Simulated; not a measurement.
Start from a 12-atom supercell of Rh in the fcc (Cu type) structure (space group Fm-3m, No. 225; a = 3.830 Å) at its relaxed geometry.

Level of theory: PBE, no spin-orbit coupling, earlier PAW set.

For the base:

| Item | Value |
|---|---|
| Mean distance from the defect site to its nearest host atoms | 2.71 Å |
| Pressure | 0.0 GPa |

One thing is altered: a neutral Rh vacancy, atoms relaxed at fixed cell, starting from a slightly rattled geometry.

Task: Estimate the effect on the mean distance from the defect site to its nearest host atoms and pressure.

Result: The mean distance from the defect site to its nearest host atoms shrinks by 0.03 Å, from 2.71 Å to 2.68 Å; the pressure goes from zero to -6.6 GPa.

The cell is small, so the values are those of an ordered compound at a high defect concentration; dilute-limit values will differ. The final runs are not spin-polarised. Rh lies near a magnetic instability that expansion can trigger; it was not tested. The defect cell is not spin-polarised.
